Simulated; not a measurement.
System: NiAs-type NiAs. Method: r²SCAN-D4 (PAW).

Run with plane-wave cutoff 560 eV, 18×18×12 k mesh (along the axes of the cell as run), Fermi–Dirac smearing 0.05 eV, no spin polarisation, scalar-relativistic PAW data made under PBE.

A third-order Birch–Murnaghan fit to the energies gives V0 = 13.937 Å³/atom, B0 = 152 GPa, B′ = 4.9.

```
V (Å³/atom)  P (GPa)
-----------  -------
13.380          6.84
13.658             …
13.937         -0.01
14.216             …
14.495         -5.41
```

Q: Estimate the withheld pressures from this fit; the answers are the runs' own values.

A: 
- 13.658, P (GPa): 3.22
- 14.216, P (GPa): -2.87

The formula P = (3/2) B0 (x^(7/3) − x^(5/3)) [1 + (3/4)(B′ − 4)(x^(2/3) − 1)] with x = V0/V meets the computed pressures within 0.02 GPa when these rounded values are put in.

Shape and atoms are relaxed at each volume.

Note: the bulk modulus comes from volumes at which shape and atoms were relaxed.

Static lattice: no zero-point or thermal effects.

It cost roughly 30 core-minutes of CPU time.
